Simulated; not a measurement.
## Zr: response to strain

The parent structure is Zr in the hcp (Mg type) structure (space group P6_3/mmc, No. 194; a = 3.2443 Å, c = 5.1580 Å; relaxed with 0.1 eV smearing). Axes: x lies along a and z along c of the hexagonal cell.

Strains are applied to the cell and any free atomic positions relax.

Calculations: unnamed code, r2SCAN, PAW, cutoff 500 eV, spin-orbit coupling left out.

Candidates:
(a) uniaxial strain ε_xx = −2.00 %
(b) uniaxial strain ε_xx = −3.00 %
(c) uniaxial strain ε_xx = −0.50 %
(d) uniaxial strain ε_xx = −2.50 %

Notes on the quantities. energy relative to the base: free energy F.

Task: Order them by energy relative to the base, highest first.

Result: (b) uniaxial strain ε_xx = −3.00 % (+10 meV/atom), (d) uniaxial strain ε_xx = −2.50 % (+7.0 meV/atom), (a) uniaxial strain ε_xx = −2.00 % (+4.5 meV/atom), (c) uniaxial strain ε_xx = −0.50 % (+0.3 meV/atom)

Stability against distortions was not tested. All final runs are without spin polarisation.
